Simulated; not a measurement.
This concerns the energy of the reaction as written. Reaction: cell B + 3 H2 (gas) → cell A. A negative value means that the right-hand side lies lower.

Cell A: a periodic stack of composition C6H6Cu24O6Ti9, 6.81 g/cm³, strained in plane, with a, b and their angle held at those of Cu (fcc, Fm-3m); spin state with PBE: run without spin, k-point mesh 8×8×2.
```yaml
crystal:
  lattice:
    - [5.03951, 0.00000, 0.00000]
    - [2.51975, 4.36434, 0.00000]
    - [0.00000, 0.00000, 23.60571]
  atoms:
    - { symbol: Cu, position: [0.33333, 0.33333, 0.00112] }
    - { symbol: Cu, position: [0.66619, 0.16753, 0.08984] }
    - { symbol: Cu, position: [0.49983, 0.50002, 0.17670] }
    - { symbol: Cu, position: [0.33333, 0.33333, 0.26386] }
    - { symbol: Cu, position: [0.66709, 0.16711, 0.35058] }
    - { symbol: Cu, position: [0.49709, 0.50301, 0.43808] }
    - { symbol: Cu, position: [0.33345, 0.83056, 0.00235] }
    - { symbol: Cu, position: [0.66667, 0.66667, 0.09011] }
    - { symbol: Cu, position: [0.50002, 0.00015, 0.17670] }
    - { symbol: Cu, position: [0.33319, 0.83331, 0.26372] }
    - { symbol: Cu, position: [0.66667, 0.66667, 0.35032] }
    - { symbol: Cu, position: [0.50301, 0.99990, 0.43808] }
    - { symbol: Cu, position: [0.83600, 0.33345, 0.00235] }
    - { symbol: Cu, position: [0.16753, 0.16628, 0.08984] }
    - { symbol: Cu, position: [0.00015, 0.49983, 0.17670] }
    - { symbol: Cu, position: [0.83350, 0.33319, 0.26372] }
    - { symbol: Cu, position: [0.16711, 0.16580, 0.35058] }
    - { symbol: Cu, position: [0.99990, 0.49709, 0.43808] }
    - { symbol: Cu, position: [0.83056, 0.83600, 0.00235] }
    - { symbol: Cu, position: [0.16628, 0.66619, 0.08984] }
    - { symbol: Cu, position: [0.00000, 0.00000, 0.17656] }
    - { symbol: Cu, position: [0.83331, 0.83350, 0.26372] }
    - { symbol: Cu, position: [0.16580, 0.66709, 0.35058] }
    - { symbol: Cu, position: [0.00000, 0.00000, 0.43927] }
    - { symbol: H, position: [0.67774, 0.32199, 0.52143] }
    - { symbol: O, position: [0.66803, 0.33195, 0.56411] }
    - { symbol: Ti, position: [0.66667, 0.66667, 0.61622] }
    - { symbol: C, position: [0.66632, 0.99997, 0.66544] }
    - { symbol: Ti, position: [0.66672, 0.33330, 0.72020] }
    - { symbol: C, position: [0.66667, 0.66667, 0.77494] }
    - { symbol: Ti, position: [0.66688, 0.99976, 0.82403] }
    - { symbol: O, position: [0.66534, 0.33331, 0.87628] }
    - { symbol: H, position: [0.65594, 0.33313, 0.91896] }
    - { symbol: H, position: [0.32199, 0.00027, 0.52143] }
    - { symbol: O, position: [0.33195, 0.00002, 0.56411] }
    - { symbol: Ti, position: [0.33333, 0.33333, 0.61622] }
    - { symbol: C, position: [0.33371, 0.66632, 0.66544] }
    - { symbol: Ti, position: [0.33330, 0.99998, 0.72020] }
    - { symbol: C, position: [0.33333, 0.33333, 0.77495] }
    - { symbol: Ti, position: [0.33336, 0.66688, 0.82403] }
    - { symbol: O, position: [0.33331, 0.00136, 0.87628] }
    - { symbol: H, position: [0.33313, 0.01094, 0.91896] }
    - { symbol: H, position: [0.00027, 0.67774, 0.52143] }
    - { symbol: O, position: [0.00002, 0.66803, 0.56411] }
    - { symbol: Ti, position: [0.00000, 0.00000, 0.61664] }
    - { symbol: C, position: [0.99997, 0.33371, 0.66544] }
    - { symbol: Ti, position: [0.99998, 0.66672, 0.72020] }
    - { symbol: C, position: [0.00000, 0.00000, 0.77495] }
    - { symbol: Ti, position: [0.99976, 0.33336, 0.82403] }
    - { symbol: O, position: [0.00136, 0.66534, 0.87628] }
    - { symbol: H, position: [0.01094, 0.65594, 0.91896] }
```

Cell B: a periodic stack of composition Ti9Cu24C6O6, 7.49 g/cm³, strained in plane, with a, b and their angle held at those of Cu (fcc, Fm-3m); spin state with PBE: run without spin, k-point mesh 8×8×2.
```xyz
45
Lattice="5.0395 0.0000 0.0000 -2.5198 4.3643 0.0000 0.0000 0.0000 21.4008" Properties=species:S:1:pos:R:3 pbc="T T T"
Cu    -1.2274     3.6950     0.0001
Cu     0.0000     2.9096     2.0360
Cu     2.5166    -0.0014     4.1047
Cu    -1.2571     3.6394     6.1608
Cu     0.0000     2.9096     8.2288
Cu     2.4474     0.0009    10.2648
Cu    -0.0665     1.4539     0.0001
Cu     1.2441     0.7401     2.0533
Cu     1.2602     2.1856     4.1047
Cu    -0.0035     1.4559     6.1608
Cu     1.2556     0.7490     8.2124
Cu     1.2969     2.2444    10.2648
Cu     1.2939     3.5798     0.0001
Cu     2.5387     2.9169     2.0533
Cu     0.0000     0.0000     4.1139
Cu     1.2607     3.6333     6.1608
Cu     2.5406     2.9024     8.2124
Cu     0.0000     0.0000    10.2037
Cu     2.5198     1.4548     0.0644
Cu     3.7765     0.7073     2.0533
Cu    -1.2571     2.1801     4.1047
Cu     2.5198     1.4548     6.1516
Cu     3.7630     0.7129     8.2124
Cu    -1.2245     2.1190    10.2648
O      1.6937    -0.0002    12.1977
Ti     2.5198     1.4548    13.3380
C     -1.6814     2.9121    14.5509
Ti     1.6800    -0.0003    15.8329
C      2.5198     1.4548    17.1165
Ti    -1.6797     2.9102    18.3306
O      1.6717    -0.0133    19.4684
O     -0.8467     1.4669    12.1977
Ti     0.0000     2.9096    13.3386
C      3.3627     0.0001    14.5509
Ti    -0.8398     1.4551    15.8329
C      0.0000     2.9096    17.1147
Ti     3.3602    -0.0005    18.3306
O     -0.8243     1.4544    19.4684
O      1.6728     2.8976    12.1977
Ti     0.0000     0.0000    13.3297
C      0.8385     1.4522    14.5509
Ti     1.6795     2.9095    15.8329
C      0.0000     0.0000    17.1144
Ti     0.8392     1.4546    18.3306
O      1.6724     2.9233    19.4684
```

Reference: an isolated H2 molecule (singlet) in a box of 11 × 11 × 13 Å.

Computed with an electronic-structure code (plane waves, PAW), the program's default PAW set, cutoff 420 eV, 500 eV for r2SCAN. The structures are at rest with PBE+D3(BJ), within the held lattices; other levels are single points on them. Neutral cells; Fermi-Dirac smearing of at most 0.10 eV in the solids, energies taken to zero width. The lattices are those relaxed with PBE+D3(BJ) or held as stated, so at other levels the solids can be strained, which adds to the spread. Larger cells are relaxed from a start prepared with the learned potential CHGNet, on a coarser mesh till forces fall under 0.03 eV/Å, which some starts already meet. A dispersion term (D3(BJ), or D4 for r2SCAN) was computed beside these levels and is taken off wherever the name lacks it. No zero-point or thermal terms. Cells are local rest points, mostly with their start's symmetry. No Hubbard U is applied. Values are for these cell sizes. Cell A has symmetry P3 within 0.02 Å and got no random move, so less symmetric positions, which may lie lower, weren't tried. Cell B has symmetry P3 within 0.02 Å and got no random move, so less symmetric positions, which may lie lower, weren't tried.

Question: Give the value at the level PBE+D3(BJ).

Answer: 0.88 eV, for cell B + 3 H2 (gas) → cell A.

Question: List the value at the remaining levels and say how far they part.

Answer: 
| Method | value (eV) | less PBE+D3(BJ) |
|---|---|---|
| PBE | 0.12 | -0.76 |
| r2SCAN | 1.20 | 0.32 |
| r2SCAN+D4 | 1.44 | 0.56 |

The levels shown span 1.32 eV, from PBE (0.12) to r2SCAN+D4 (1.44).

The program is an electronic-structure code.
